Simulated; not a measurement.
This input is the reference run, KTaO₃ in the cubic perovskite structure (space group Pm-3m, No. 221), computed with plane-wave PAW DFT at the PBEsol level (420 eV), spin-orbit coupling left out:

Input:
```yaml
crystal:
  lattice:
    - [3.9852971453, 0, 0]
    - [0, 3.9852971453, 0]
    - [0, 0, 3.9852971453]
  atoms:
    - { symbol: K, position: [0, 0, 0] }
    - { symbol: Ta, position: [0.5, 0.5, 0.5] }
    - { symbol: O, position: [0.5, 0, 0.5] }
    - { symbol: O, position: [0, 0.5, 0.5] }
    - { symbol: O, position: [0.5, 0.5, 0] }
basis: { ecutwfc: 420, ecutrho_ratio: 4, xc_grid: 2, fft_grid_basis: typed }
kpoints: { mp_grid: { grid: [8, 8, 8] } }
hamiltonian:
  xc: pbesol
  dispersion: none
  pseudopotentials: { kind: paw }
scf: { occupations: { method: fermi_dirac, width: 0.05 }, convergence: { dr2_threshold: 0.0000000005 } }
output: { forces: true, stress: true }
checkpoint: { write: state.ck, write_every: 1000 }
```

### Question
Write the input for this change: compressive biaxial strain of 1.20 % in the plane normal to [001], as in epitaxy on a mismatched substrate; the out-of-plane cell vector and the atoms relax.

### Answer
Input:
```yaml
crystal:
  lattice:
    - [3.9374735796, 0, 0]
    - [0, 3.9374735796, 0]
    - [0, 0, 4.0092089282]
  atoms:
    - { symbol: K, position: [0, 0, 0] }
    - { symbol: Ta, position: [0.5, 0.5, 0.5] }
    - { symbol: O, position: [0.5, 0, 0.5] }
    - { symbol: O, position: [0, 0.5, 0.5] }
    - { symbol: O, position: [0.5, 0.5, 0] }
basis: { ecutwfc: 420, ecutrho_ratio: 4, xc_grid: 2, fft_grid_basis: typed }
kpoints: { mp_grid: { grid: [8, 8, 8] } }
hamiltonian:
  xc: pbesol
  dispersion: none
  pseudopotentials: { kind: paw }
scf: { occupations: { method: fermi_dirac, width: 0.05 } }
relax: { f_tol: 0.005, max_steps: 50, cell: { stress_tol: 0.01, fix: [a, b, gamma] } }
output: { forces: true, stress: true }
checkpoint: { write: state.ck, write_every: 1000 }
```
This is the input that was run; other choices of cell and start would serve too.

Whether these cells are dynamically stable was not tested.
